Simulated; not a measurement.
The reference is Ge in the diamond structure (space group Fd-3m, No. 227; a = 5.700 Å). Axes: x, y, z lie along the cube axes.

Structures relaxed with PBE-D3(BJ), no spin-orbit coupling.

Base:

Simulated powder pattern, Mo Kα, λ = 0.71073 Å (kinematic, ideal powder, no thermal factors, no anomalous dispersion; the 8 strongest lines at most, above 2 %, up to 2θ = 40°):

```json
[
 {"2θ (°)": "12.40", "I/Imax (%)": "100", "hkl": "(111)"},
 {"2θ (°)": "20.31", "I/Imax (%)": "83", "hkl": "(220)"},
 {"2θ (°)": "23.87", "I/Imax (%)": "52", "hkl": "(311)"},
 {"2θ (°)": "28.88", "I/Imax (%)": "15", "hkl": "(400)"},
 {"2θ (°)": "31.54", "I/Imax (%)": "22", "hkl": "(331)"},
 {"2θ (°)": "35.57", "I/Imax (%)": "29", "hkl": "(422)"},
 {"2θ (°)": "37.80", "I/Imax (%)": "16", "hkl": "(511)"}
]
```

After one change:

Simulated powder pattern, Mo Kα, λ = 0.71073 Å (kinematic, ideal powder, no thermal factors, no anomalous dispersion; the 12 strongest lines at most, above 2 %, up to 2θ = 40°):

```json
[
 {"2θ (°)": "12.11", "I/Imax (%)": "90"},
 {"2θ (°)": "12.38", "I/Imax (%)": "90"},
 {"2θ (°)": "19.83", "I/Imax (%)": "26"},
 {"2θ (°)": "20.00", "I/Imax (%)": "100"},
 {"2θ (°)": "20.50", "I/Imax (%)": "23"},
 {"2θ (°)": "23.30", "I/Imax (%)": "18"},
 {"2θ (°)": "23.44", "I/Imax (%)": "48"},
 {"2θ (°)": "23.88", "I/Imax (%)": "29"},
 {"2θ (°)": "28.67", "I/Imax (%)": "17"},
 {"2θ (°)": "31.23", "I/Imax (%)": "14"},
 {"2θ (°)": "34.80", "I/Imax (%)": "18"},
 {"2θ (°)": "35.61", "I/Imax (%)": "17"}
]
```

### Question
Name the change that was made.
(A) isotropic strain −0.89 %
(B) strain tensor (xx, yy, zz, yz, xz, xy) = (+1.54, +0.79, +1.73, +0.50, −0.14, +1.75) %
(C) biaxial strain +2.41 %, plane normal [110]
(D) tensor shear ε_yz = −1.12 %

### Answer
C, biaxial strain +2.41 %, plane normal [110]. Its volume per atom is 24.06 Å³ against 23.15 Å³, and its space group is Imma (No. 74).

A biaxial case was relaxed in a doubled cell and then solved in the primitive one. Each relaxation kept the symmetry of its starting cell; stability was not tested. The base started in C2/m and relaxed to Fd-3m at this level.
